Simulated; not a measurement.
Start from InSb (space group P3_121, No. 152; a = 4.699 Å, c = 10.240 Å; a hypothetical phase, not in the database extracts checked).

(Cell as relaxed with PBE.)

Levels (PAW): PBE (420 eV, without spin-orbit coupling); PBEsol (420 eV, without spin-orbit coupling).

Each level relaxes its own structure.

```csv
quantity,PBE,PBEsol
volume per atom,32.64 Å³,…
lattice parameter a,4.699 Å,…
lattice parameter c,10.240 Å,…
band gap,zero,…
```

Predict the PBEsol column.


- volume per atom, PBEsol: 30.44 Å³
- lattice parameter a, PBEsol: 4.587 Å
- lattice parameter c, PBEsol: 10.023 Å
- band gap, PBEsol: zero

PBE's volume per atom lies 2.20 Å³ above PBEsol's (7.2 %); PBE's lattice parameter a lies 0.112 Å above PBEsol's (2.5 %); PBE's lattice parameter c lies 0.2176 Å above PBEsol's (2.2 %); the two agree on the band gap. Neither level is exact; PBEsol is the comparison here, not a measurement.

Spin-orbit coupling, missing from the scalar runs, can matter with Sb. The two relaxed cells also differ inside: PBE keeps four nearly equal In–Sb bonds (2.900 and 2.909 Å), while PBEsol splits them into two pairs (2.826 and 2.899 Å), so the volume difference is not a plain rescaling of one structure. Both runs began from nearly symmetric positions, and PBE may have stayed near them without reaching its lowest structure. Whether these cells are dynamically stable was not tested. All final runs are without spin polarisation. The zero or small gap of InSb can change with the level of theory.
